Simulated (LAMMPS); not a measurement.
Simulation of a melt made from Cu (fcc), 2048 atoms, at 750 K and 0 GPa, brought to that temperature within a few picoseconds. The undercooled melt crystallised, and the fixed-volume run that followed the constant-pressure one was under tension, at a mean pressure of -2.17 GPa.

Level of theory: classical MD, pair style adp, file AlCu.adp; code LAMMPS.

```csv
angle (°),"probability per degree, Cu-Cu-Cu"
40.50,0.0000
43.50,0.0001
46.50,0.0013
49.50,0.0049
52.50,0.0123
55.50,0.0211
58.50,0.0259
61.50,0.0227
64.50,0.0155
67.50,0.0089
70.50,0.0050
73.50,0.0032
76.50,0.0030
79.50,0.0039
82.50,0.0057
85.50,0.0078
88.50,0.0095
91.50,0.0097
94.50,0.0084
97.50,0.0066
100.5,0.0053
103.5,0.0049
106.5,0.0060
109.5,0.0085
112.5,0.0118
115.5,0.0154
118.5,0.0174
121.5,0.0166
124.5,0.0135
127.5,0.0094
130.5,0.0064
133.5,0.0040
136.5,0.0029
139.5,0.0023
142.5,0.0020
145.5,0.0018
148.5,0.0016
151.5,0.0014
154.5,0.0013
157.5,0.0014
160.5,0.0017
163.5,0.0025
166.5,0.0035
169.5,0.0047
172.5,0.0053
175.5,0.0043
178.5,0.0017
```

Main features:
- state found: solid, crystallised from the melt: nearly all atoms have solid-like surroundings and most have 12 neighbours, though some atoms still move within 60 ps
- most common Cu-Cu-Cu angle: at the 3° bin centred on 58.5°, after smoothing over three bins (mean of all 97°)

Caution: enthalpy drifts during the constant-pressure average: a transition or slow ageing; fluctuation values are void.
